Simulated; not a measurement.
Consider TlCl in the CsCl type structure (space group Pm-3m, No. 221; a = 3.9001 Å). Axes: x, y, z lie along the cube axes.

Structures relaxed with PBE, without spin-orbit coupling.

Base:

Simulated powder pattern, Cu Kα1, λ = 1.54056 Å (kinematic, ideal powder, no thermal factors, no anomalous dispersion; the 14 strongest lines at most, above 2 %, up to 2θ = 90°):

| 2θ (°) | I/Imax (%) | hkl |
|---|---|---|
| 22.78 | 56 | (100) |
| 32.44 | 100 | (110) |
| 40.01 | 19 | (111) |
| 46.53 | 18 | (200) |
| 52.42 | 27 | (210) |
| 57.87 | 38 | (211) |
| 67.92 | 12 | (220) |
| 72.67 | 13 | (221) |
| 77.30 | 17 | (310) |
| 81.85 | 8.0 | (311) |
| 86.34 | 4.4 | (222) |

After one change:

Simulated powder pattern, Cu Kα1, λ = 1.54056 Å (kinematic, ideal powder, no thermal factors, no anomalous dispersion; the 14 strongest lines at most, above 2 %, up to 2θ = 90°):

```tsv
2θ (°)	I/Imax (%)
22.78	58
23.25	28
32.44	51
32.78	100
40.29	29
46.53	19
47.54	8.8
52.42	14
52.65	14
53.34	13
58.08	39
58.73	19
68.72	12
73.44	11
```

Name the change that was made.
A. uniaxial strain ε_zz = −3.00 %
B. uniaxial strain ε_zz = +1.50 %
C. uniaxial strain ε_zz = −1.50 %
D. uniaxial strain ε_zz = −2.00 %

D, uniaxial strain ε_zz = −2.00 %. Its volume per atom is 29.07 Å³ against 29.66 Å³, and its space group is P4/mmm (No. 123).

No phonon test of stability was made.
